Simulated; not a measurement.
**A computed series for Bi2Se3: alloy series**

Start from Bi₂Se₃ in the Bi2Te3 type structure (space group R-3m, No. 166; a = 4.144 Å, c = 28.448 Å (hexagonal axes)).

The other end (x = 1) is Bi2Te3 (space group R-3m, No. 166): 33.65 Å³/atom, gap 0.26 eV.

Te replaces a fraction x of Se; each row is one arrangement (x, atoms in the cell, starting space group or random), fully relaxed.

All numbers come from PBE-D3(BJ), PAW, 420 eV (spin-orbit coupling left out).

Candidates:
(a) x(Te) = 0.833, 10 atoms, Pm
(b) x(Te) = 0.833, 10 atoms, R3m
(c) x(Te) = 0.5, 10 atoms, Pm (arrangement A)

For the base:

The band gap is 0.16 eV.

Order them by band gap, highest first.

(a) x(Te) = 0.833, 10 atoms, Pm (0.33 eV), (b) x(Te) = 0.833, 10 atoms, R3m (0.30 eV), (c) x(Te) = 0.5, 10 atoms, Pm (arrangement A) (0.16 eV)

These are small ordered cells, not random alloys; other orderings at the same x differ. Spin-orbit coupling, missing from the scalar runs, can matter with Bi and Te. Stability against distortions was not tested. A zero or small gap of Bi2Se3, Bi2Te3 and Bi4Te3Se3 can be the functional's error rather than a property of the material.
